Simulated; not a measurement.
# Nb on the Ga site (Nb_Ga) (metastable zinc-blende GaN host)

All values below come from PBE, PAW (plane waves to 420 eV). A 2×2×2 supercell of 64 sites was used; the energies come from a 2×2×2 shifted sampling of its zone. Site at the start: the Ga site. Charged cells carry a point-charge image correction with potential alignment at far atoms. Dielectric constants: PBE linear response of the host. Host gap at this level: 1.54 eV. These values are not converged in cell size to better than tenths of an eV. The semilocal functional narrows the gap, so deep levels can fall outside it. Spin–orbit coupling is left out. Each state is the lowest found from its start.

Formation energies E_f are given with the Fermi level at the valence-band maximum. Chemical conditions: Ga-rich (Δμ(Ga) = 0.00 eV, Δμ(Nb) = -1.21 eV, bounded by NbGa3 (I4/mmm); only phases computed here count, gases as isolated molecules at 0 K); N-rich (Δμ(Ga) = -0.87 eV, Δμ(Nb) = -1.91 eV, bounded by rock-salt NbN; only phases computed here count, gases as isolated molecules at 0 K). Reference phases: Ga: alpha gallium, Nb: bcc Nb.

```json
[
 {"charge": "+2", "moment (μB)": "not spin-polarised", "largest move off a lattice site (Å)": "0.07", "image correction with alignment (eV)": "1.13", "E_f, Ga-rich (eV)": "-1.01", "E_f, N-rich (eV)": "-1.18", "above the lowest spin state (eV)": "0.00"},
 {"charge": "+1*", "moment (μB)": "1.0", "largest move off a lattice site (Å)": "0.06", "image correction with alignment (eV)": "–", "E_f, Ga-rich (eV)": "–", "E_f, N-rich (eV)": "–", "above the lowest spin state (eV)": "0.00"},
 {"charge": "0†", "moment (μB)": "2.0", "largest move off a lattice site (Å)": "0.08", "image correction with alignment (eV)": "0.00", "E_f, Ga-rich (eV)": "–", "E_f, N-rich (eV)": "–", "above the lowest spin state (eV)": "0.00"},
 {"charge": "0*", "moment (μB)": "not spin-polarised", "largest move off a lattice site (Å)": "0.05", "image correction with alignment (eV)": "–", "E_f, Ga-rich (eV)": "–", "E_f, N-rich (eV)": "–", "above the lowest spin state (eV)": "0.21"},
 {"charge": "−1*", "moment (μB)": "fractional", "largest move off a lattice site (Å)": "0.09", "image correction with alignment (eV)": "–", "E_f, Ga-rich (eV)": "–", "E_f, N-rich (eV)": "–", "above the lowest spin state (eV)": "0.00"},
 {"charge": "−1*", "moment (μB)": "fractional", "largest move off a lattice site (Å)": "0.09", "image correction with alignment (eV)": "–", "E_f, Ga-rich (eV)": "–", "E_f, N-rich (eV)": "–", "above the lowest spin state (eV)": "0.00"}
]
```

* At this level the highest electrons lie past the conduction-band edge (charge +1, charge 0 with and without spin polarisation, and charge −1). They may sit partly on the niobium or spread over the host, and this cell gives such a state no level.

† Not settled in this cell, so no level or formation energy is given: charge 0 with 2 μB, whose highest level is filled in part and lies past the conduction-band edge.

Starting moments that weren't kept: charge −1 began with 1 μB and ended with 2.4; charge −1 began with 3 μB and ended with 2.4.

Flagged in the runs: a doubtful potential alignment.
